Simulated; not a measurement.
CdSe: response to strain

Consider CdSe in the zinc blende structure (space group F-43m, No. 216; a = 6.082 Å). Axes: x, y, z lie along the cube axes.

Strains are applied to the cell and any free atomic positions relax; under biaxial strain the out-of-plane vector relaxes too.

The values are results of PBEsol, no spin-orbit coupling, earlier PAW set, not measurements.

Notes on the quantities. pressure: mean of the normal stresses, compression positive; energy relative to the base: free energy F.

```tsv
change	band gap	pressure	energy relative to the base	volume per atom	space group
base	0.48 eV	0.00 GPa	0 meV/atom	28.12 Å³	F-43m (No. 216)
biaxial strain +4.23 %, plane normal [001], relaxed out of plane	0.25 eV	-1.08 GPa	+12 meV/atom	28.58 Å³	I-4m2 (No. 119)
biaxial strain −1.51 %, plane normal [110], relaxed out of plane	0.45 eV	0.76 GPa	+3.0 meV/atom	27.71 Å³	Imm2 (No. 44)
biaxial strain −3.74 %, plane normal [111], relaxed out of plane	0.37 eV	2.21 GPa	+21 meV/atom	26.95 Å³	R3m (No. 160)
isotropic strain −1.98 %	0.60 eV	3.59 GPa	+17 meV/atom	26.48 Å³	F-43m (No. 216)
isotropic strain −0.30 %	0.50 eV	0.48 GPa	+0.4 meV/atom	27.87 Å³	F-43m (No. 216)
isotropic strain +1.21 %	0.41 eV	-1.73 GPa	+5.8 meV/atom	29.16 Å³	F-43m (No. 216)
isotropic strain +4.09 %	0.25 eV	-4.72 GPa	+59 meV/atom	31.72 Å³	F-43m (No. 216)
uniaxial strain ε_yy = −0.94 %	0.48 eV	0.50 GPa	+0.5 meV/atom	27.86 Å³	I-4m2 (No. 119)
uniaxial strain ε_zz = −3.18 %	0.47 eV	1.78 GPa	+5.8 meV/atom	27.23 Å³	I-4m2 (No. 119)
```

No phonon test of stability was made. A zero or small gap of CdSe under biaxial strain +4.23 %, plane normal [001], relaxed out of plane and CdSe under isotropic strain +4.09 % can be the functional's error rather than a property of the material.
